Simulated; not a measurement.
Consider this model of 3C silicon carbide, B on a Si site. The frame is taken from a snapshot of dynamics held at 150 K (mean kinetic temperature of the stretch 144 K), run with the CHGNet potential and a short-range wall. The name is that of the starting crystal, which the dynamics can distort; the cell is held at a set size, which can lie a per cent or two off the relaxed lattice, and any defect was built in by hand and is neutral. The stretch lasted under a few ps.

```xyz
64
Lattice="8.8912 0.0000 0.0000 0.0000 8.8912 0.0000 0.0000 0.0000 8.8912" Properties=species:S:1:pos:R:3 pbc="T T T"
Si     0.0793     8.8696     8.8301
C      1.1305     1.1139     3.3097
Si     0.0387     2.1888     2.2039
C      1.1327     3.3342     1.1028
Si     2.2122     8.8309     2.2601
C      3.3069     1.1006     1.0515
Si     2.2966     2.2556     8.7910
C      3.3451     3.2954     3.3176
Si     0.0442     8.8433     4.4165
C      1.1115     1.1624     7.7484
Si     0.0186     2.2211     6.6183
C      1.1583     3.3622     5.6174
Si     2.2014     8.8534     6.5862
C      3.3799     1.1619     5.6002
Si     2.1916     2.2606     4.4618
C      3.3529     3.3645     7.7003
Si     8.8708     4.4072     0.0966
C      1.2289     5.6034     3.3557
Si     8.8707     6.6906     2.3146
C      1.1169     7.7387     1.1076
Si     2.2843     4.4187     2.2380
C      3.3228     5.5405     1.1695
Si     2.1819     6.5755     0.0469
C      3.2234     7.7082     3.4904
Si     0.0683     4.4878     4.4191
C      1.0328     5.5268     7.8259
Si     0.0133     6.7109     6.6092
C      1.2249     7.6652     5.4403
Si     2.1816     4.5547     6.6529
C      3.1679     5.6311     5.4732
B      2.2267     6.6035     4.3752
C      3.2327     7.7669     7.7978
Si     4.4428     8.8347     8.8817
C      5.5905     1.0968     3.3336
Si     4.4645     2.1564     2.2251
C      5.5240     3.3042     1.0912
Si     6.7467     8.8415     2.2913
C      7.8089     1.0646     1.0843
Si     6.7552     2.2737     8.8545
C      7.8165     3.2776     3.3212
Si     4.4061     8.8796     4.4617
C      5.5929     1.0810     7.8893
Si     4.4922     2.2577     6.6774
C      5.5401     3.3733     5.5765
Si     6.6503     0.0095     6.6736
C      7.7942     1.1803     5.5742
Si     6.6590     2.2257     4.4323
C      7.7379     3.3766     7.7323
Si     4.4255     4.4276     0.0284
C      5.5571     5.5181     3.3229
Si     4.3812     6.7438     2.2294
C      5.5485     7.7676     1.1378
Si     6.6298     4.4142     2.3216
C      7.7674     5.5706     1.1844
Si     6.6743     6.7287     0.0080
C      7.7693     7.7645     3.3833
Si     4.3671     4.4229     4.4586
C      5.5118     5.6234     7.7885
Si     4.3293     6.6428     6.6508
C      5.4966     7.7669     5.5522
Si     6.6785     4.5501     6.6805
C      7.7794     5.6057     5.5162
Si     6.6774     6.6752     4.4108
C      7.7973     7.8524     7.7094
```

Method: PBE, scalar-relativistic without spin-orbit coupling (plane waves to 420 eV, PAW). Sampling: a 2×2×2 Γ-centred mesh; Fermi-Dirac width 0.01 eV; collinear spin, started from moments on atoms next to the defect (it ended at a net 0.0 μB; no other start was tried, so the spin state can be metastable).

Task: What static pressure (without the ions' kinetic part) does the frame have on this sampling and cutoff?

Result: -10.14 GPa

Task: Predict the force on each atom.

Result: 
| atom | Fx | Fy | Fz |
|---|---|---|---|
| Si1 | -0.68 | 0.55 | 0.71 |
| C2 | -0.22 | -0.27 | 0.66 |
| Si3 | -0.23 | 0.02 | -0.37 |
| C4 | 0.46 | -0.47 | 0.17 |
| Si5 | 0.28 | 0.39 | -0.50 |
| C6 | 0.51 | -0.48 | 0.96 |
| Si7 | -1.05 | -0.39 | 0.97 |
| C8 | -0.07 | -0.22 | 0.26 |
| Si9 | 0.23 | 0.70 | 0.98 |
| C10 | 0.31 | -0.82 | -0.45 |
| Si11 | -0.20 | 0.97 | 0.95 |
| C12 | -1.01 | 0.01 | -1.25 |
| Si13 | 0.46 | 0.40 | 0.58 |
| C14 | -0.74 | -0.59 | -0.75 |
| Si15 | 0.92 | -0.62 | 0.11 |
| C16 | -0.01 | 0.80 | 0.85 |
| Si17 | -0.38 | 0.87 | -1.15 |
| C18 | -0.66 | 0.09 | 0.42 |
| Si19 | 1.29 | -1.08 | -1.26 |
| C20 | -0.51 | 0.29 | 0.52 |
| Si21 | -1.12 | 0.38 | 0.17 |
| C22 | 0.42 | 0.10 | -0.94 |
| Si23 | -0.06 | 0.89 | -0.44 |
| C24 | 0.56 | 0.12 | -1.59 |
| Si25 | -0.20 | -0.33 | 0.31 |
| C26 | 0.36 | 0.44 | -0.33 |
| Si27 | 0.35 | -0.50 | 0.28 |
| C28 | -0.94 | 0.60 | 0.09 |
| Si29 | 0.18 | -0.98 | 0.24 |
| C30 | 1.05 | -0.19 | -0.24 |
| B31 | 0.00 | 0.51 | 0.77 |
| C32 | 0.83 | -0.42 | -0.09 |
| Si33 | -0.40 | 0.72 | 0.31 |
| C34 | -0.39 | -0.55 | 0.16 |
| Si35 | -0.29 | 0.27 | -0.77 |
| C36 | 0.87 | 0.15 | 0.64 |
| Si37 | -1.42 | 1.22 | -1.70 |
| C38 | 0.50 | 0.36 | 0.33 |
| Si39 | -1.43 | -1.21 | 1.02 |
| C40 | -0.13 | 0.83 | 0.30 |
| Si41 | 0.01 | 0.02 | 0.19 |
| C42 | -0.36 | 0.56 | -1.81 |
| Si43 | 0.02 | -0.62 | 0.40 |
| C44 | 0.58 | 0.05 | -0.37 |
| Si45 | -0.19 | 0.49 | -0.40 |
| C46 | -0.44 | -1.62 | -0.84 |
| Si47 | 0.32 | 0.33 | 0.59 |
| C48 | 1.17 | -0.01 | 0.53 |
| Si49 | 0.42 | 0.55 | -0.48 |
| C50 | -1.07 | 1.00 | 0.89 |
| Si51 | 0.46 | -1.40 | 1.03 |
| C52 | 0.20 | 0.50 | 0.23 |
| Si53 | 0.62 | -0.10 | -1.92 |
| C54 | -0.27 | -0.18 | -0.22 |
| Si55 | 0.05 | -0.83 | -0.03 |
| C56 | 0.58 | 0.31 | -0.22 |
| Si57 | 0.51 | 0.97 | 0.08 |
| C58 | 0.27 | -0.50 | 0.09 |
| Si59 | 0.41 | 0.61 | -0.31 |
| C60 | 0.71 | 0.07 | 0.16 |
| Si61 | -0.66 | -0.66 | -0.47 |
| C62 | 0.32 | -0.41 | 0.20 |
| Si63 | -1.38 | -0.55 | 1.04 |
| C64 | 0.27 | -1.13 | 0.76 |
(forces in eV/Å)
